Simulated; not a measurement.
Model: alpha-Al2O3(0001), fully hydroxylated, (sqrt3 x sqrt3)R30 cell, 3 oxygen layers, lowest OH layer fixed; cell 8.3 x 8.3 Å at 120°; about 4 Å thick over the host's atoms, 18 atoms held. Computed with PBE-D3(BJ) (plane waves to 420 eV, PAW). Sampling: 1x1x1 k points. The slab states were run without spin polarisation. A thicker slab, a larger cell or a denser mesh can move such energies by a tenth of an eV or more. Energies are static: no zero-point or thermal part. Each state was relaxed from one prepared geometry.

End state of this step: H2O attacks the fragment of SiF4 (once exchanged) and HF forms. Atoms near the product:

```csv
atom,x (Å),y (Å),z (Å)
O(3),-3.902,4.252,6.326
O(4),-6.328,0.031,6.147
O(6),-8.769,1.305,6.141
O(7),-4.037,1.331,6.151
O(8),-6.450,2.801,6.174
Al(11),-7.180,1.387,5.276
H(48),-6.317,5.230,7.106
H(52),-6.037,0.164,7.060
H(53),-8.533,4.410,7.105
H(54),-8.740,0.995,7.059
H(55),-4.598,2.114,5.965
H(56),-6.703,2.766,7.114
Si(a0),-3.868,4.025,7.921
F(a1),-6.471,1.875,8.793
F(a2),-5.100,4.818,8.592
F(a3),-2.571,4.650,8.618
O(b0),-4.049,2.474,8.421
H(b1),-5.516,2.104,8.801
H(b2),-3.926,1.830,7.640
```

Q: What energy does it take to move HF into the gas, one a cell, with the surface relaxed behind it, and what are its closest contacts before it leaves?

A: 0.68 eV. Its closest contacts to the rest of the cell: H(b1)...O(b0) 1.56 Å, F(a1)...H(56) 1.91 Å, H(b1)...H(b2) 1.99 Å.
